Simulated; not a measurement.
ZnO (P6_3mc), r2SCAN with spin-orbit coupling, rigid bands run with an electronic-structure code: Condition of this run: biaxial stress in the c plane of -4.4 GPa (compression positive) (the target of the relaxation). band gap 1.23 eV, N_c = 2.29e18 cm⁻³ and N_v = 7.31e19 cm⁻³ at 300 K, conductivity masses along y (a = (3.30, 0.00, 0.00) Å; b = (-1.65, 2.86, 0.00) Å; c = (0.00, 0.00, 5.10) Å) of 0.201 mₑ (electrons) and 1.73 mₑ (holes). Take k_BT = 0.02585 eV.

**Question.** A film of it is 8 nm thick, with its normal along the direction named. Estimate the confinement energies in an infinite well.

**Answer.** ħ²π²/(2m t²) = 0.376 eV·nm²/(m/mₑ × t²) gives 29.2 meV for electrons and 3.40 meV for holes, so the gap would widen to about 1.26 eV. Finite barriers and nonparabolic bands lower this, and with several valleys or bands the heaviest mass along the normal sets the lowest level, not this average.

**Question.** What thermal injection velocity √(2k_BT/πm) limits a ballistic channel along the direction named?

**Answer.** 1.20e7 cm/s for electrons and 4.09e6 cm/s for holes, a ratio of √(m_h/m_e) = 2.93, for dilute carriers.

**Question.** Find the intrinsic carrier density and the intrinsic Fermi level.

**Answer.** n_i = √(N_c N_v) exp(−E_g/2k_BT) = 1.29e19 × exp(−23.79) = 6.0e8 cm⁻³. The level lies (k_BT/2) ln(N_v/N_c) = 45 meV from mid-gap (positive towards the conduction band). Each 0.1 eV added to the gap lowers n_i by a factor of 6.9.

Rigid, parabolic bands with the computed gap, which r2SCAN puts far below the measured one for ZnO, so the real n_i is many orders of magnitude smaller; masses take one relaxation time for all states. Geometry: cell and atoms relaxed with PBEsol.
